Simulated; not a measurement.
A computed series for TaC: response to strain

Take TaC in the rock salt structure (space group Fm-3m, No. 225; a = 4.462 Å; relaxed with 0.1 eV smearing) as the base. Axes: x, y, z lie along the cube axes.

Strains are applied to the cell and any free atomic positions relax; under biaxial strain the out-of-plane vector relaxes too.

Level of theory: r2SCAN (plane waves to 500 eV, PAW, no spin-orbit coupling).

Notes on the quantities. pressure: mean of the normal stresses, compression positive; energy relative to the base: free energy F.

```csv
change,pressure,space group,shortest interatomic distance,energy relative to the base
base,0.0 GPa,Fm-3m (No. 225),4.216 bohr,0 meV/atom
"biaxial strain −3.41 %, plane normal [001], relaxed out of plane",23.4 GPa,I4/mmm (No. 139),4.072 bohr,+76 meV/atom
"biaxial strain +3.53 %, plane normal [001], relaxed out of plane",-15.8 GPa,I4/mmm (No. 139),4.165 bohr,+63 meV/atom
"biaxial strain +1.43 %, plane normal [110], relaxed out of plane",-6.4 GPa,Immm (No. 71),4.229 bohr,+9.7 meV/atom
"biaxial strain −4.86 %, plane normal [111], relaxed out of plane",___,R-3m (No. 166),___,___
"biaxial strain −1.86 %, plane normal [111], relaxed out of plane",8.7 GPa,R-3m (No. 166),4.183 bohr,+16 meV/atom
"biaxial strain −0.13 %, plane normal [111], relaxed out of plane",0.6 GPa,R-3m (No. 166),4.214 bohr,+0.1 meV/atom
isotropic strain −3.44 %,44.2 GPa,Fm-3m (No. 225),4.071 bohr,+140 meV/atom
isotropic strain +2.12 %,-18.7 GPa,Fm-3m (No. 225),4.306 bohr,+44 meV/atom
uniaxial strain ε_yy = +0.54 %,-1.8 GPa,I4/mmm (No. 139),4.216 bohr,+0.7 meV/atom
```

Task: Complete the table.

Result: 
- biaxial strain −4.86 %, plane normal [111], relaxed out of plane, pressure: 25.0 GPa
- biaxial strain −4.86 %, plane normal [111], relaxed out of plane, shortest interatomic distance: 4.135 bohr
- biaxial strain −4.86 %, plane normal [111], relaxed out of plane, energy relative to the base: +119 meV/atom

A biaxial case was relaxed in a doubled cell and then solved in the primitive one. No phonon test of stability was made. The final runs are not spin-polarised. An odd electron count without spin: TaC.

The program is a first-principles code.
